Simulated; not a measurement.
Cell and atoms of amorphous Si20O40 on bcc Ta (110): Atoms 1 to 48 are the crystal's; the lateral cell is the crystal's, and c was relaxed. No test for moments was run.

```
CELL_PARAMETERS angstrom
      9.95709     0.00000     0.00000
      0.00000     9.38764     0.00000
      0.00000     0.00000    18.90668
ATOMIC_POSITIONS crystal
  Ta 0.02972 0.01400 0.01132
  Ta 0.18037 0.28307 0.01164
  Ta 0.02078 0.53628 0.00266
  Ta 0.20245 0.76642 0.01137
  Ta 0.35260 0.02660 0.00940
  Ta 0.51778 0.27124 0.01371
  Ta 0.34721 0.51132 0.01187
  Ta 0.51461 0.75825 0.00591
  Ta 0.67675 0.01101 0.00516
  Ta 0.86191 0.27134 0.01300
  Ta 0.67753 0.50723 0.00819
  Ta 0.83136 0.75920 0.00435
  Ta 0.18207 0.00977 0.13855
  Ta 0.01774 0.26161 0.13587
  Ta 0.17963 0.51259 0.13285
  Ta 0.01198 0.76210 0.12810
  Ta 0.51414 0.01204 0.13513
  Ta 0.34714 0.26105 0.13467
  Ta 0.51460 0.51121 0.13178
  Ta 0.34721 0.76267 0.13526
  Ta 0.84762 0.01368 0.13430
  Ta 0.68193 0.26174 0.13294
  Ta 0.84820 0.51359 0.13038
  Ta 0.68020 0.76196 0.13170
  Ta 0.00892 0.00658 0.25577
  Ta 0.17820 0.25884 0.25928
  Ta 0.01090 0.50772 0.25628
  Ta 0.17591 0.75440 0.25792
  Ta 0.34525 0.00802 0.25952
  Ta 0.51193 0.26120 0.26063
  Ta 0.34599 0.50725 0.25483
  Ta 0.50983 0.75667 0.25681
  Ta 0.67567 0.00754 0.25355
  Ta 0.84513 0.26106 0.25807
  Ta 0.67969 0.50949 0.25851
  Ta 0.84520 0.75659 0.25465
  Ta 0.16565 0.99095 0.37983
  Ta 0.00682 0.24827 0.38644
  Ta 0.18655 0.50854 0.37653
  Ta 0.98862 0.76290 0.38315
  Ta 0.51998 0.00820 0.38028
  Ta 0.33241 0.23153 0.38675
  Ta 0.50471 0.48643 0.38140
  Ta 0.35822 0.75892 0.38769
  Ta 0.82671 0.01270 0.37144
  Ta 0.67953 0.26355 0.38315
  Ta 0.84789 0.49664 0.38200
  Ta 0.67343 0.74394 0.38389
  Si 0.61860 0.30776 0.52787
  Si 0.88404 0.40719 0.61765
  Si 0.77454 0.99366 0.78777
  Si 0.70425 0.98410 0.54048
  Si 0.81096 0.58618 0.74236
  Si 0.08179 0.55609 0.52509
  Si 0.96904 0.74759 0.83742
  Si 0.16464 0.78146 0.48633
  Si 0.42673 0.69523 0.71313
  Si 0.34677 0.44012 0.60689
  Si 0.15887 0.17589 0.49269
  Si 0.35482 0.00550 0.48147
  Si 0.24327 0.91486 0.79505
  Si 0.96961 0.02559 0.47896
  Si 0.62960 0.81417 0.67697
  Si 0.56057 0.53151 0.83725
  Si 0.13340 0.24189 0.67527
  Si 0.20534 0.00857 0.57980
  Si 0.97658 0.20079 0.80949
  Si 0.70419 0.27118 0.85358
  O  0.62799 0.13519 0.55230
  O  0.51335 0.09168 0.95225
  O  0.69418 0.09862 0.84459
  O  0.48093 0.37207 0.56938
  O  0.70837 0.58446 0.81071
  O  0.51439 0.66809 0.44231
  O  0.15680 0.83996 0.57307
  O  0.22194 0.48752 0.55519
  O  0.82532 0.44119 0.69633
  O  0.44751 0.60271 0.78751
  O  0.01671 0.34538 0.95171
  O  0.11499 0.82416 0.83211
  O  0.86742 0.96190 0.96031
  O  0.96200 0.54627 0.58374
  O  0.95179 0.67302 0.91684
  O  0.34861 0.83788 0.94775
  O  0.70127 0.31686 0.94002
  O  0.27433 0.32604 0.66009
  O  0.85077 0.32143 0.82477
  O  0.02931 0.45778 0.45306
  O  0.84251 0.85590 0.82531
  O  0.86931 0.99224 0.54957
  O  0.30229 0.80226 0.73273
  O  0.57003 0.35637 0.82609
  O  0.34020 0.42604 0.43555
  O  0.83413 0.67673 0.44302
  O  0.75512 0.70309 0.68579
  O  0.09345 0.27147 0.75759
  O  0.89655 0.08732 0.75362
  O  0.00291 0.28536 0.62557
  O  0.67903 0.93265 0.45521
  O  0.53192 0.56785 0.92315
  O  0.63544 0.86948 0.59430
  O  0.75695 0.36965 0.56769
  O  0.17101 0.07129 0.65942
  O  0.66094 0.94952 0.72991
  O  0.39213 0.58255 0.65015
  O  0.18332 0.09376 0.95559
  O  0.95756 0.62772 0.77498
  O  0.65843 0.83130 0.94250
```

These are PBE, scalar-relativistic without spin-orbit coupling (plane waves to 420 eV, PAW) values and carry that method's errors.

The film was packed at random, melted and quenched on the CHGNet potential while the crystal's atoms were held, annealed with the faces free, and all was then relaxed with DFT. O atoms were pushed apart under 1.9 Å during the dynamics, to hinder bonds among them. The hot cell started wider than the set density and was brought back towards it in steps. It is the lowest in DFT energy of 8 quenches. It is a model cell: composition and starting density were chosen by hand. No dispersion term was used.

Bonds are counted up to Ta-Ta 3.12 Å, Ta-Si 2.78 Å, Ta-O 2.64 Å, Si-Si 2.60 Å, Si-O 1.94 Å, O-O 1.58 Å. Two cations that share two anions don't count as bonded, nor two that share one unless they lie closer than Ta-Ta 3.04 Å, Ta-Si 2.71 Å, Si-Si 2.38 Å.

Problem. Which bonds join crystal and film, and how many per nm² of interface (two interfaces a cell)?

Solution. Ta-O: 41 (21.9 per nm²), Ta-Si: 10 (5.3 per nm²).

Problem. Give the coordination and bond lengths of the film's atoms.

Solution. 
| Quantity | Result |
|---|---|
| Mean coordination of Si by anions | 2.85 (2 with 0, 2 with 1, 2 with 2, 5 with 3, 9 with 4); 22 close contacts or bonds to cations besides |
| Mean coordination of O | 2.45 (26 with 2, 10 with 3, 4 with 4) |
| Mean Si-O bond | 1.653 Å (spread 0.028 Å, 57 counted) |
| Mean Si-Si bond | 2.400 Å (spread 0.065 Å, 6 counted) |
| Bond angle at Si | mean 105.0°, spread 19.9° |
| Bond angle at O | mean 113.6°, spread 26.5° |

Problem. How many Si atoms have 0, 1, 2, 3 and 4 or more oxygen neighbours?

Solution. 0: 2, 1: 2, 2: 2, 3: 5, 4: 9.
